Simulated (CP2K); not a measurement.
CP2K run on Cs2RuC2NCl3O5 (P-1, 28 atoms in the cell): self-consistent single point.

Method of the run: PBEsol, GPW, DZVP-MOLOPT-PBE-GTH basis, GTH-PBE potentials (POTENTIAL_UZH) (CP2K 2026.2).

```yaml
crystal:
  lattice:
    - [6.78326, 0.00000, 0.00000]
    - [2.73521, 6.68974, 0.00000]
    - [2.18203, -0.30669, 12.43206]
  atoms:
    - { symbol: Cs, position: [0.31695, 0.84855, 0.08684] }
    - { symbol: Cs, position: [0.68305, 0.15145, 0.91316] }
    - { symbol: Cs, position: [0.56740, 0.66851, 0.64596] }
    - { symbol: Cs, position: [0.43260, 0.33149, 0.35404] }
    - { symbol: Ru, position: [0.19445, 0.30580, 0.70669] }
    - { symbol: Ru, position: [0.80555, 0.69420, 0.29331] }
    - { symbol: Cl, position: [0.25347, 0.04584, 0.82817] }
    - { symbol: Cl, position: [0.74653, 0.95416, 0.17183] }
    - { symbol: Cl, position: [0.55844, 0.17712, 0.62731] }
    - { symbol: Cl, position: [0.44156, 0.82288, 0.37269] }
    - { symbol: Cl, position: [0.12443, 0.59041, 0.59996] }
    - { symbol: Cl, position: [0.87557, 0.40959, 0.40004] }
    - { symbol: N, position: [0.11910, 0.17130, 0.62240] }
    - { symbol: N, position: [0.88090, 0.82870, 0.37760] }
    - { symbol: O, position: [0.06860, 0.07750, 0.57290] }
    - { symbol: O, position: [0.93140, 0.92250, 0.42710] }
    - { symbol: O, position: [0.89450, 0.44400, 0.79210] }
    - { symbol: O, position: [0.10550, 0.55600, 0.20790] }
    - { symbol: O, position: [0.26510, 0.45920, 0.81280] }
    - { symbol: O, position: [0.73490, 0.54080, 0.18720] }
    - { symbol: O, position: [0.10700, 0.68800, 0.94280] }
    - { symbol: O, position: [0.89300, 0.31200, 0.05720] }
    - { symbol: O, position: [0.71390, 0.69720, 0.90570] }
    - { symbol: O, position: [0.28610, 0.30280, 0.09430] }
    - { symbol: C, position: [0.88140, 0.57950, 0.85880] }
    - { symbol: C, position: [0.11860, 0.42050, 0.14120] }
    - { symbol: C, position: [0.09990, 0.58000, 0.87480] }
    - { symbol: C, position: [0.90010, 0.42000, 0.12520] }
```

Reference input (self-consistent single point, DFT PBEsol, GPW, DZVP-MOLOPT-SR-GTH basis, GTH-PBE potentials (GTH_POTENTIALS)): CUTOFF = 500 Ry; REL_CUTOFF = 40 Ry; SMEAR/METHOD = FERMI_DIRAC; ELECTRONIC_TEMPERATURE = 1160.45 K; KPOINTS/SCHEME = MONKHORST-PACK 3 2 2; GAMMA_CENTERED = T; XC_FUNCTIONAL = PBE:PBESOL; Cs/BASIS_SET = DZVP-MOLOPT-SR-GTH; Cs/POTENTIAL = GTH-PBE-q9; Ru/BASIS_SET = DZVP-MOLOPT-SR-GTH; Ru/POTENTIAL = GTH-PBE-q16; Cl/BASIS_SET = DZVP-MOLOPT-SR-GTH. This run's input differs from it in these lines:

```diff
@@ -9,4 +9,4 @@
   &DFT
-    BASIS_SET_FILE_NAME BASIS_MOLOPT
-    POTENTIAL_FILE_NAME GTH_POTENTIALS
+    BASIS_SET_FILE_NAME BASIS_MOLOPT_UZH
+    POTENTIAL_FILE_NAME POTENTIAL_UZH
     &QS
@@ -104,3 +104,3 @@
     &KIND Cs
-      BASIS_SET DZVP-MOLOPT-SR-GTH
+      BASIS_SET DZVP-MOLOPT-PBE-GTH-q9
       POTENTIAL GTH-PBE-q9
@@ -108,3 +108,3 @@
     &KIND Ru
-      BASIS_SET DZVP-MOLOPT-SR-GTH
+      BASIS_SET DZVP-MOLOPT-PBE-GTH-q16
       POTENTIAL GTH-PBE-q16
@@ -112,3 +112,3 @@
     &KIND Cl
-      BASIS_SET DZVP-MOLOPT-SR-GTH
+      BASIS_SET DZVP-MOLOPT-PBE-GTH-q7
       POTENTIAL GTH-PBE-q7
@@ -116,3 +116,3 @@
     &KIND N
-      BASIS_SET DZVP-MOLOPT-SR-GTH
+      BASIS_SET DZVP-MOLOPT-PBE-GTH-q5
       POTENTIAL GTH-PBE-q5
@@ -120,3 +120,3 @@
     &KIND O
-      BASIS_SET DZVP-MOLOPT-SR-GTH
+      BASIS_SET DZVP-MOLOPT-PBE-GTH-q6
       POTENTIAL GTH-PBE-q6
@@ -124,3 +124,3 @@
     &KIND C
-      BASIS_SET DZVP-MOLOPT-SR-GTH
+      BASIS_SET DZVP-MOLOPT-PBE-GTH-q4
       POTENTIAL GTH-PBE-q4
```

The program printed (abridged):

```
 SCF WAVEFUNCTION OPTIMIZATION

  Step     Update method      Time    Convergence         Total energy    Change
     1 NoMix/Diag. 0.30E+00      -     5.90768776      -562.2629642189 -5.62E+02
     2 Broy./Diag. 0.30E+00      -     0.63288528      -554.0107086161  8.25E+00
     3 Broy./Diag. 0.30E+00      -     0.03566798      -555.5204102838 -1.51E+00
     4 Broy./Diag. 0.30E+00      -     0.03574530      -558.5882152340 -3.07E+00
     5 Broy./Diag. 0.30E+00      -     0.01813217      -560.4553627069 -1.87E+00
     6 Broy./Diag. 0.30E+00      -     0.00680178      -560.5193822143 -6.40E-02
   [... 18 lines left out ...]
    25 Broy./Diag. 0.30E+00      -     0.00000137      -560.8718422450 -6.04E-05
    26 Broy./Diag. 0.30E+00      -     0.00000171      -560.8718435076 -1.26E-06
    27 Broy./Diag. 0.30E+00      -     0.00000126      -560.8718555967 -1.21E-05
    28 Broy./Diag. 0.30E+00      -     0.00000055      -560.8718718606 -1.63E-05
  *** SCF run converged in    28 steps ***

  Overlap energy of the core charge distribution:               0.00000293851113
  Self energy of the core charge distribution:              -1233.12314312402123
  Core Hamiltonian energy:                                    309.56794103994889
  Hartree energy:                                             459.00537682361153
  Exchange-correlation energy:                                -96.32202115627869
  Electronic entropic energy:                                  -0.00002838223862
  Fermi energy:                                                 0.13739094461507

  Total energy:                                              -560.87187186055712
  Total energy (extrapolated to T->0):                       -560.87185766943776

                     Mulliken Population Analysis

   [... lines left out ...]

 STRESS| Analytical stress tensor [bar]
 STRESS|                        x                   y                   z
 STRESS|      x        5.30210756989E+04   6.61927381710E+03   1.07436328692E+04
 STRESS|      y        6.61927381710E+03   5.78371217735E+04   3.88321595564E+04
 STRESS|      z        1.07436328692E+04   3.88321595564E+04   5.61072135522E+04
 STRESS| 1/3 Trace                                             5.56551370082E+04
```

The run converged in 28 iterations. Against the reference run the pressure goes from 4.79 to 5.57 GPa, the largest force goes from 5.302 to 5.907 eV/Å and the gap on the mesh goes from 1.736 to 1.709 eV.

The starting cell comes from a database of published, mostly measured structures (it also holds non-ambient and calculated ones), without a prior relaxation at this level. Its lattice was rescaled by a random factor within 2.5 % of one. Values carry the incompleteness of an atom-centred basis. The potentials were made for another functional than the one used. Forces in this geometry exceed 1 eV/Å.

Cost on one core of a shared machine: roughly 4 min.
